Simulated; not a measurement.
```xyz
28
Lattice="3.9422 0.0000 0.0000 0.0000 5.5695 0.0000 0.0000 0.0000 28.9947" Properties=species:S:1:pos:R:3 pbc="T T T"
Ge     0.0000    -0.0413     0.0732
Ge     1.9711     1.3894    -0.0144
Ge     1.9711     2.6516     2.0996
Ge     0.0000     4.0875     2.0919
Ge     0.0000    -0.1211     4.1630
Ge     1.9711     1.3152     4.1724
Ge     1.9711     2.6620     6.2402
Ge     0.0000     4.0994     6.2402
Ge     0.0000    -0.1211     8.3173
Ge     1.9711     1.3152     8.3080
Ge     1.9711     2.6516    10.3808
Ge     0.0000     4.0875    10.3884
Ge     0.0000    -0.0413    12.4072
Ge     1.9711     1.3894    12.4947
Al     1.9711     2.8109    14.5290
As     0.0000     4.2537    14.5494
Al     0.0000     0.0769    16.6034
As     1.9711     1.5065    16.6211
Al     1.9711     2.8556    18.6799
As     0.0000     4.2883    18.6687
Al     0.0000     0.0693    20.7376
As     1.9711     1.5025    20.7376
Al     1.9711     2.8556    22.7952
As     0.0000     4.2883    22.8064
Al     0.0000     0.0769    24.8717
As     1.9711     1.5065    24.8540
Al     1.9711     2.8109    26.9461
As     0.0000     4.2537    26.9257
```

Calculation: PBE (plane waves to 420 eV, PAW). No spin–orbit coupling; PBE gaps are too small against experiment. Its k-point mesh 8×6×1, Fermi–Dirac width 0.01 eV.

### Question
This cell holds two materials in layers. Name them, and give its gap.

### Answer
A (110) superlattice of 7 layers of Ge and 7 of AlAs (both in the zinc blende type), in-plane lattice that of GaAs strained by -3 %; the cell holds Ge14Al7As7; the substrate's cell, relaxed on its own mesh, departs from cubic by 0.1 %.
- strain of bulk Ge held on this lattice, in plane and along the normal = -3.23 and -3.33 %, then +1.88 %
- strain of bulk AlAs held on this lattice, in plane and along the normal = -2.68 and -2.78 %, then +1.81 %
- PBE gap of the superlattice over the mesh and listed points off it = closed, bands overlapping by 0.1 eV
